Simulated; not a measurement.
Fermi-surface figures of metals: Al (Fm-3m) under several functionals (unnamed code without spin-orbit coupling). The PBE cell:

```cif
data_Al
_chemical_formula_sum 'Al1'
_space_group_name_H-M_alt 'P 1'
_space_group_IT_number 1
_cell_length_a 2.85947
_cell_length_b 2.85947
_cell_length_c 2.85947
_cell_angle_alpha 60.000
_cell_angle_beta 60.000
_cell_angle_gamma 60.000
loop_
_space_group_symop_operation_xyz
  'x, y, z'
loop_
_atom_site_label
_atom_site_type_symbol
_atom_site_fract_x
_atom_site_fract_y
_atom_site_fract_z
_atom_site_occupancy
Al1 Al 0.00000 0.00000 0.00000 1
```

| Functional | cell relaxed with | volume (Å³/atom) | density of states at the Fermi level per atom | Drude plasma energy | root-mean-square Fermi velocity |
|---|---|---|---|---|---|
| PBE | PBE | 16.53 | 0.41 states/eV | 12.5 eV | 15.5 ×10⁵ m/s |
| PBEsol | PBEsol | 16.23 | 0.41 states/eV | 12.4 eV | 15.4 ×10⁵ m/s |
| r2SCAN | PBEsol | 16.23 | … | … | … |

Given the cheaper levels, estimate the r2SCAN row.


- r2SCAN, density of states at the Fermi level per atom: 0.38 states/eV
- r2SCAN, Drude plasma energy: 12.4 eV
- r2SCAN, root-mean-square Fermi velocity: 15.8 ×10⁵ m/s

For the density of states at the Fermi level per atom, PBE gives 0.41 states/eV and r2SCAN 0.38 states/eV: PBE lies 7 % above, no more than the two runs' mesh errors together.

Metals at this level; values at 300 K, both spins, means over directions. As a rough test of the mesh, the Fermi surface's area from every second k point differs by up to 9 %. Spin-orbit coupling is left out.
